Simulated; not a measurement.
**Band edges of rocksalt MgSe (Fm-3m) under biaxial stress in the (001) plane**

Cell and atoms are relaxed with r2SCAN to each stress (compression positive); bands and masses by r2SCAN with spin-orbit coupling, rigid bands (plane waves, PAW). Strains are changes of length against the unloaded cell.

MgSe is modelled in the cubic space group Fm-3m (No. 225), the rock salt structure, Pearson symbol cF8. Cell: a = b = c = 5.4722 Å, α = β = γ = 90.00°. Mg on 4a sees 6 Se at 2.736 Å (octahedral). Se on 4b is surrounded by 6 Mg at 2.736 Å (octahedral). (Neighbours: up to the widest gap in distance over summed covalent radii, below 1.35, at either atom; cation-cation and far metal-metal contacts left out.)
(The calculation used a cell of 2 atoms; values per cell refer to that cell.)

```csv
stress (GPa),strain [001] (%),strain [100] (%),gap (eV),mₑ* [001],mₑ* [100],mₕ* [001],mₕ* [100]
-2.00,-0.91,1.59,2.194,0.45,0.27,1.14,0.86
-1.00,-0.43,0.75,2.270,0.41,0.28,1.06,0.97
0,0,0,2.344,0.31,0.31,0.97,0.97
1.00,0.41,-0.68,2.323,0.27,0.33,0.90,1.00
2.00,0.80,-1.31,2.305,0.27,0.34,0.70,1.00
```

[001] is the normal of the loaded plane; [010] strains as [100]. Masses are conductivity masses at 300 K in electron masses.

Problem. From the two loads next to zero, find the biaxial modulus and the magnitude of the ratio of out-of-plane to in-plane strain.

Solution. Between -1.00 and 1.00 GPa the strain along [100] changes by -1.43 % and that along [001] by 0.84 %. The modulus is 2.00/0.0143 = 140 GPa and the ratio of the strains 0.59 in magnitude, the two being opposite in sign (r2SCAN, atoms relaxed). For a cubic (001) plane the magnitude of the ratio is 2C₁₂/C₁₁ and the modulus C₁₁ + C₁₂ − 2C₁₂²/C₁₁, which gives C₁₁ ≈ 125 GPa and C₁₂ ≈ 37 GPa.

Problem. Is the response still linear at the largest tension?

Solution. The modulus predicts 1.43 % at -2.00 GPa; the table has 1.59 %, so the crystal is softer there.

Problem. How fast does the gap move on either side of zero load?

Solution. Under tension, (2.270 − 2.344) eV over -1.00 GPa = 74 meV/GPa, or about -9.9 eV per unit strain; under compression, (2.305 − 2.344) eV over 2.00 GPa = -19 meV/GPa, or about 3.0 eV per unit strain. The two slopes part by 93 meV/GPa; gaps are resolved to about 0.01 eV, which allows 15 meV/GPa, so they differ, even in sign: the gap has a turning point near zero load.

Masses are those of dilute carriers in rigid bands with one relaxation time, without polarons. Third decimals of gaps are kept for the arithmetic. Every relaxation keeps the rocksalt phase (space group I4/mmm under this load), so a transition, a distortion that breaks the symmetry or fracture can't show.
